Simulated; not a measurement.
WSe2 on WSe2 (WSe2 trigonal-prismatic (1H); facing Se atop Se, which symmetry holds and which is mostly a maximum against sliding), space group P-6m2.

The geometry comes from a PBE+D3(BJ) relaxation.

```
CELL_PARAMETERS angstrom
      3.28548     0.00000     0.00000
     -1.64274     2.84531     0.00000
      0.00000     0.00000    27.82000
ATOMIC_POSITIONS crystal
  Se 0.66667 0.33333 0.31330
  W  0.33333 0.66667 0.37385
  Se 0.66667 0.33333 0.43436
  Se 0.66667 0.33333 0.56564
  W  0.33333 0.66667 0.62615
  Se 0.66667 0.33333 0.68670
```

Method: PBE+D3(BJ) with spin-orbit coupling (plane waves to 420 eV, PAW).  Its k-point mesh 12×12×1, Fermi–Dirac width 0.01 eV. A dipole correction is on.

### Question
List the levels next to the gap at Γ of this cell's own (folded) zone, from the top of the valence band (the table ends after a fixed count of bands, which can cut a degenerate set).

### Answer
```tsv
band	E − E_v (eV)
v8	-1.265
v7	-1.265
v6	-1.253
v5	-1.253
v4	-0.758
v3	-0.758
v2	-0.310
v1	-0.310
c1	2.522
c2	2.522
c3	2.565
c4	2.565
c5	2.762
c6	2.762
c7	2.817
c8	2.817
```
